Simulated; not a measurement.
**Band gap of cubic perovskite CsPbI3 (cubic high-temperature phase) at several levels of theory**

No measured gap is used here.

```tsv
level (code)	value (eV)	cell (Å³/atom)
LDA+SOC	0.03 (direct)	49.75
RPBE	1.40	49.75
PBE-D3(BJ)	1.34	49.82
PBE-D4	1.34	49.82
r²SCAN+SOC	0.33 (direct)	49.75
B3LYP (VWN-RPA form)	2.28	49.75
PBE0	2.41	49.75
Hartree–Fock	6.34	49.75
G0W0@PBEsol	2.20	49.75
```

Computed values are for a static lattice. Levels without +SOC have no spin–orbit coupling; where heavier elements are present it shifts gaps, mostly down, and can invert bands.  PBE-D3(BJ), PBE-D4: the gap is read on the k mesh or supercell of the run alone and can be too large. PBE-D3(BJ), PBE-D4: the relaxation could not lower the start's symmetry, so the cell can be a saddle point above a distorted one. G0W0@PBEsol: filled d or f shells below the valence bands can shift G0W0 gaps through exchange with them, which wasn't tested here. Values are at the measured cell; PBE-D3(BJ) and PBE-D4 share one cell, with an edge of 6.292 Å. At a fixed cell the dispersion term doesn't change the bands, so their equal gaps are one PBE result and not two. Cutoffs and k meshes differ between the levels. The program's density-functional and Hartree–Fock values are scalar-relativistic unless marked +SOC, with PAW data made under PBE.

The program is a code for electronic structure.
